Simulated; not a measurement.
Input for Ta 2H (hh) (in a parent form that need not be the stable one):

Input:
```yaml
crystal:
  lattice:
    - [2.9910617, 0.0, 0.0]
    - [-1.4955308, 2.5903354, 0.0]
    - [0.0, 0.0, 4.8843833]
  atoms:
    - { symbol: Ta, position: [0.0, 0.0, 0.0] }
    - { symbol: Ta, position: [0.3333333, 0.6666667, 0.5] }
basis:
  ecutwfc: 420
  ecutrho_ratio: 4
  xc_grid: 2
kpoints:
  mp_grid: { grid: [21, 21, 11] }
hamiltonian:
  xc: pbe
  dispersion: none
  pseudopotentials: { kind: paw }
scf:
  n_extra_bands: 13
  occupations: { method: fermi_dirac, width: 0.05 }
output:
  forces: true
  stress: true
relax:
  f_tol: 0.01
  max_steps: 60
  cell: { stress_tol: 0.03 }
```

All values below come from PBE (plane waves to 420 eV, PAW). No spin–orbit coupling; the runs are not spin-polarised. Its k-point mesh 21×21×11, Fermi–Dirac width 0.05 eV.

Problem. Write the closing report of this run, without the band table and long remarks, to eight decimals at most.

Solution. 
```
SCF converged after 9 iterations
Free energy (F): -19863.950838 eV
Harris-Foulkes:  -19863.950838 eV  (|F-HF|=0.00e0)
Internal energy: -19863.929620 eV  (E = F + TS)
E sigma→0 (E₀):  -19863.940229 eV
Entropy (-TS):   -0.021218 eV (-10.609 meV/atom)
Fermi energy:    18.241488 eV
--- Per-component energies (eV) ---
  E_band       = -227.567749
  E_kinetic    = 730.395636
  E_local      = -1147.089017  (includes V_loc(G=0)·N_el)
  E_nonlocal   = 29.233304
  E_hartree    = 396.226523
  E_xc         = -436.215454
  E_vxc        = -407.155879  (∫ρ·V_xc dr)
  E_paw        = -16792.912932  (= ΣΔE_a)
  E_vpaw       = -225.405144  (= ΣTr[D̂ρ^β])
  E_aug_tail   = 0.000305  (compensation charges beyond the density's cutoff)
  E_ewald      = -2643.567984
  E_smearing   = -0.021218  (= −TS)
  E_closure    = 0.000000  (closes the sum)
  Σ components = -19863.950838   (vs F -19863.950838, Δ=0.00e0)
--- Forces (eV/Å), atoms counted from 1 ---
  atom   1  Ta     0.00000000     0.00000000     0.00000000
  atom   2  Ta    0.00000000    0.00000000    0.00000000
  max |Σ_I F_I| component: 3.47e-18 eV/Å
--- Stress (GPa, compression-positive) ---
       -0.024321       0.000000       0.000000
        0.000000      -0.024321       0.000000
        0.000000       0.000000       0.023164
  P = ⅓ Tr σ = -0.0085 GPa (-0.085 kbar)
--- Relaxed structure (5 steps of the walk, 5 accepted, 1 SCFs on fresh bases) ---
  F+E_penalty+E_count = -19863.95083828 eV   max|allowed force component| = 3.296e-17 eV/Å   (the final SCF, on the basis selected at the relaxed cell)
  cell:  # Å, volume = 37.4755 Å³
    - [2.90120239, -2.80002579e-8, 0.0]
    - [-1.45060117, 2.51251499, 0.0]
    - [0.0, 0.0, 5.14114964]
  atoms:
    - { symbol: Ta, position: [0.0, 0.0, 0.0] }
    - { symbol: Ta, position: [0.33333333, 0.66666667, 0.50000000] }
```

Cost: very roughly 60 core-seconds.
